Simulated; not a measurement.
Start of a relaxation of InTe on InTe (facing atoms over hollows or bridges; InTe a predicted or substrate-bound sheet, here free):

```xyz
8
Lattice="4.3124 0.0000 0.0000 -2.1562 3.7346 0.0000 0.0000 0.0000 32.2600" Properties=species:S:1:pos:R:3 pbc="T T T"
Te     2.1562     1.2449     9.0000
In     0.0000     2.4897    10.3800
In     0.0000     2.4897    13.2000
Te     2.1562     1.2449    14.5800
Te     0.0000     0.0000    17.6800
In     0.0000     2.4897    19.0600
In     0.0000     2.4897    21.8800
Te     0.0000     0.0000    23.2600
```

The numbers are results of PBE+D3(BJ) (plane waves to 420 eV, PAW), not measurements. Spin–orbit coupling is left out. Its k-point mesh 9×9×1, Fermi–Dirac width 0.01 eV. A dipole correction is on.

Held fixed: the whole cell; free forces relaxed under 0.012 eV/Å.

Q: What does it relax into, and how much energy is released?

A: The energy falls by 0.011 eV, and the end has space group P-3m1, which the start had and the run cannot lower; the largest move of an atom within the cell is 0.041 Å (In2).

```xyz
8
Lattice="4.3124 0.0000 0.0000 -2.1562 3.7346 0.0000 0.0000 0.0000 32.2600" Properties=species:S:1:pos:R:3 pbc="T T T"
Te     2.1562     1.2449     9.0155
In     0.0000     2.4897    10.4208
In     0.0000     2.4897    13.2099
Te     2.1562     1.2449    14.6112
Te     0.0000     0.0000    17.6488
In     0.0000     2.4897    19.0501
In     0.0000     2.4897    21.8392
Te     0.0000     0.0000    23.2445
```
